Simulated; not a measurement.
This concerns the energy of the reaction as written. Reaction: 10 cell B + 9 Hf (hcp) → cell A. Negative: the products are lower in energy.

Cell A: a stack of composition Hf9Nb50 built on Nb (bcc, Im-3m) (110), with 50 atoms on that crystal's sites, 59 atoms, oblique cell of 5.49 × 14.34 Å (77.5 Å²), symmetry P1 within 0.02 Å, 11.7 Å thick under 16 Å of vacuum, in-plane vectors held at the crystal's, which may strain the added film; planes from bottom to top: Nb10 × 5 | Hf9, its two faces unlike (dipole correction applied); spin state with PBE: run without spin, k-point mesh 7×3×1.
```
CELL_PARAMETERS angstrom
      5.49154     0.00000     0.00000
     -2.49615    14.12038     0.00000
      0.00000     0.00000    28.15126
ATOMIC_POSITIONS crystal
  Nb 0.37990 0.61790 0.28931
  Nb 0.63094 0.76892 0.36793
  Nb 0.88046 0.91877 0.45143
  Nb 0.12059 0.06656 0.53508
  Nb 0.36997 0.22183 0.61875
  Nb 0.38034 0.81876 0.28896
  Nb 0.63077 0.96894 0.36791
  Nb 0.88193 0.11877 0.45214
  Nb 0.12759 0.26772 0.53578
  Nb 0.38670 0.41701 0.61888
  Nb 0.87921 0.51822 0.28952
  Nb 0.13043 0.66893 0.36839
  Nb 0.38155 0.81893 0.45145
  Nb 0.62575 0.96690 0.53462
  Nb 0.86639 0.12232 0.61897
  Nb 0.38102 0.01995 0.28915
  Nb 0.63122 0.16894 0.36874
  Nb 0.88124 0.31860 0.45286
  Nb 0.13480 0.46943 0.53576
  Nb 0.39775 0.61408 0.61892
  Nb 0.87993 0.71804 0.28916
  Nb 0.13090 0.86894 0.36764
  Nb 0.38026 0.01849 0.45182
  Nb 0.62428 0.16707 0.53545
  Nb 0.87752 0.31931 0.61892
  Nb 0.38121 0.21987 0.28951
  Nb 0.63057 0.36894 0.36912
  Nb 0.87895 0.51865 0.45246
  Nb 0.14217 0.67062 0.53502
  Nb 0.38650 0.81722 0.61962
  Nb 0.88079 0.91921 0.28896
  Nb 0.13106 0.06895 0.36837
  Nb 0.38232 0.21900 0.45245
  Nb 0.63122 0.36862 0.53580
  Nb 0.89413 0.51455 0.61877
  Nb 0.37953 0.41876 0.28964
  Nb 0.63006 0.56894 0.36876
  Nb 0.88162 0.71919 0.45181
  Nb 0.13132 0.86861 0.53516
  Nb 0.36855 0.02437 0.61688
  Nb 0.88084 0.12017 0.28930
  Nb 0.13132 0.26884 0.36906
  Nb 0.37988 0.41902 0.45285
  Nb 0.63823 0.57015 0.53545
  Nb 0.89586 0.71215 0.61692
  Nb 0.88063 0.31938 0.28964
  Nb 0.12981 0.46905 0.36907
  Nb 0.37969 0.61889 0.45215
  Nb 0.63714 0.77031 0.53466
  Nb 0.87731 0.91933 0.61959
  Hf 0.79517 0.80089 0.70163
  Hf 0.70001 0.58603 0.70423
  Hf 0.63284 0.36819 0.70482
  Hf 0.56586 0.15047 0.70423
  Hf 0.47149 0.93563 0.70159
  Hf 0.24106 0.69740 0.70301
  Hf 0.16712 0.47732 0.70404
  Hf 0.09895 0.25895 0.70412
  Hf 0.02535 0.03900 0.70301
```

Cell B: a slab of Nb (bcc, Im-3m) cut along (110), 5 atoms, oblique cell of 2.87 × 4.68 Å (7.8 Å²), symmetry Cmmm within 0.02 Å, 9.2 Å thick under 16 Å of vacuum, in-plane vectors held at the crystal's; planes from bottom to top: Nb × 5; all atoms within 0.5 Å of the crystal's sites, in a cell too small to show a reconstruction; spin state with PBE: run without spin, k-point mesh 27×17×1.
```
Nb
1.0
    2.86786     0.00000     0.00000
   -3.82382     2.70385     0.00000
    0.00000     0.00000    25.36640
Nb
5
Direct
  0.00000   0.25000   0.31927
  0.00000   0.75000   0.40749
  0.00000   0.25000   0.50000
  0.00000   0.75000   0.59251
  0.00000   0.25000   0.68073
```

Reference: Hf (hcp, P6₃/mmc), 2 atoms in the cell, k-point mesh 24×24×12 on the run's own vectors. Conventional cell: a = b = 3.204 Å, c = 5.072 Å, α = β = 90.00°, γ = 120.00°.

All numbers come from an electronic-structure code, plane waves with PAW, the program's default PAW set, cutoff 420 eV, 500 eV for r2SCAN. The structures are at rest with PBE, within the held lattices; other levels are single points on them. Neutral cells; Fermi-Dirac smearing of at most 0.10 eV in the solids, energies taken to zero width. The lattices are those relaxed with PBE or held as stated, so at other levels the solids can be strained, which adds to the spread. Larger cells are relaxed from a start prepared with the learned potential CHGNet, on a coarser mesh till forces fall under 0.03 eV/Å, which some starts already meet. A dispersion term (D3(BJ), or D4 for r2SCAN) was computed beside these levels and is taken off wherever the name lacks it. The PAW files were made for PBE and serve at the other functionals too. Space groups of crystals are read within 0.01 Å. Nuclei at rest; no vibrational terms. No structure search was made; lower ones may exist. The runs are scalar-relativistic, without spin-orbit coupling. Values are for these cell sizes. The cells' k-point meshes differ in density, which over 59 metal atoms can shift the reaction energy by more than its last digit.

Question: Estimate the value that r2SCAN returns for this input.

Answer: -0.08 eV, for 10 cell B + 9 Hf (hcp) → cell A. This is so near zero for a cell of this size that the unequal meshes leave its sign unsettled.

Question: List the value at the remaining levels and say how far they part.

Answer: 
```csv
Method,value (eV),less r2SCAN
PBE,-0.37,-0.29
```

The levels shown span 0.29 eV, from PBE (-0.37) to r2SCAN (-0.08).
